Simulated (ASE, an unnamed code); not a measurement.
A thermal frame of FeAl (CsCl type), cell Al27Fe27, started from the crystal [in the CHGNet run: it stayed crystalline; mean temperature 289 K (target 300 K); density 5.72 g/cm³, volume -3 % from the start crystal's], from MD with the machine-learned potential CHGNet 0.3.0 in ASE at 300 K. These are PBE (plane waves, PAW; the unnamed code) values and carry that method's errors.

```json
{
  "plane_wave_cutoff": "420 eV",
  "k-points": "one point, (1/4, 1/4, 1/4)",
  "Fermi-Dirac width": "0.086 eV",
  "spin": "not polarised; no spin-orbit coupling"
}
```

A check of the k-sampling: on the last frame of the same run a denser mesh moved the PBE forces by 0.037 eV/Å rms, the static pressure by -0.25 GPa and the free energy by -7 meV/atom. CHGNet's forces on these frames are only 0.76 times the DFT ones, so the atoms are displaced more than DFT's own dynamics would at this temperature.

```xyz
54
Lattice="8.6566 0.0000 0.0000 0.0000 8.6566 0.0000 0.0000 0.0000 8.6566" Properties=species:S:1:pos:R:3:forces:R:3 pbc="T T T"
Al    1.2773    1.1207    1.2125   0.500  -0.356  -0.292
Fe   -0.1932   -0.4441   -0.2728   1.100   0.284  -0.568
Al    1.4029    1.1781    4.1029  -0.478  -0.831   0.047
Fe   -0.0424   -0.3413    2.6591  -0.175  -0.349   0.753
Al    1.2700    1.0532    6.9608   0.304  -0.208  -0.180
Fe   -0.0888   -0.5322    5.4250   0.147   0.723   0.395
Al    1.3760    4.0580    1.2100   0.247  -0.309   0.088
Fe    0.0630    2.6149   -0.2805  -1.341  -0.559   0.272
Al    1.4932    4.0693    4.0061  -0.375   0.107   0.509
Fe   -0.0675    2.6001    2.7057   0.539   0.284  -0.733
Al    1.4662    3.9639    7.0427  -0.454   0.728  -0.527
Fe   -0.0162    2.6375    5.4751   0.106  -0.221   0.263
Al    1.3434    6.9922    1.2960   0.634  -0.914  -0.740
Fe   -0.1423    5.3611   -0.2305   0.763   0.674  -0.377
Al    1.5788    6.8836    4.1860  -0.313  -0.254  -0.706
Fe    0.0612    5.4985    2.6885  -1.054  -0.230  -0.143
Al    1.5244    6.9058    7.0456  -1.175  -0.889  -0.194
Fe   -0.1007    5.4782    5.4763   1.105  -0.184   0.104
Al    4.3381    1.0869    1.1963  -0.613  -0.191  -0.359
Fe    2.8063   -0.3957   -0.2084   0.467   1.171  -0.307
Al    4.3003    1.2031    4.1303  -0.675  -0.631  -0.468
Fe    2.8388   -0.2171    2.6998  -0.059  -0.240  -0.226
Al    4.2914    1.1153    6.7610  -0.027   0.031   1.613
Fe    2.8250   -0.2782    5.6241   0.012  -0.392  -1.132
Al    4.1858    3.8301    1.1703   1.010   0.059  -0.009
Fe    2.8012    2.4006   -0.2988  -0.061   0.119   0.431
Al    4.2580    3.9430    4.0926  -0.009  -0.177  -0.181
Fe    2.7438    2.4976    2.5861   0.648  -0.009   0.342
Al    4.3165    3.8676    7.0206   0.056   0.015  -0.213
Fe    2.7108    2.5984    5.4948   0.743  -0.389   0.586
Al    4.2065    7.0123    1.2871   0.975  -0.543  -0.896
Fe    2.9266    5.3456   -0.1885  -0.058   1.265  -0.285
Al    4.3451    6.9227    4.0385  -0.627   0.068   0.277
Fe    3.0231    5.4498    2.6034  -1.234  -0.153   0.122
Al    4.3597    6.9397    6.8992  -0.761  -0.252   0.457
Fe    2.9253    5.3882    5.6691   0.013   0.262  -0.812
Al    7.2601    1.0511    1.2284  -0.512   0.606  -0.453
Fe    5.7500   -0.3694   -0.3984  -0.080   0.596   1.177
Al    7.2176    1.1648    4.0160  -0.042  -0.585   0.744
Fe    5.7386   -0.2689    2.6277   0.160  -0.193   0.261
Al    7.1941    0.9863    6.8587   0.297   0.831   0.012
Fe    5.7450   -0.3111    5.3989   0.213  -0.318   0.296
Al    7.1146    3.9483    1.1450   0.149  -0.214   0.442
Fe    5.7757    2.3566   -0.2710  -0.146   0.643  -0.402
Al    7.1278    3.9756    4.1074   0.034   0.444  -0.497
Fe    5.7006    2.4547    2.6653   0.445   0.937  -0.673
Al    7.1822    3.9780    6.9043  -0.476  -0.215   0.379
Fe    5.7547    2.5236    5.4959   0.176   0.352   0.219
Al    7.1295    6.9114    1.1056  -0.379  -0.786   1.095
Fe    5.6644    5.4064   -0.2550  -0.178  -0.084   0.463
Al    7.0953    6.8209    3.9936   0.004  -0.024  -0.154
Fe    5.6946    5.3342    2.5987  -0.397   0.468  -0.390
Al    7.0560    6.7212    6.8505   0.499   0.788   0.563
Fe    5.6052    5.4308    5.4775   0.355  -0.757   0.006
```

```
Property                                                                                   Result
---------------------------------------------------------------------------  --------------------
free energy on this k-sampling (the code's own zero, frozen cores included)          -135499.9 eV
static pressure (no kinetic part)                                                       -0.90 GPa
rms force component                                                                    0.545 eV/Å
largest force                                                                1.61 eV/Å on atom 23
```
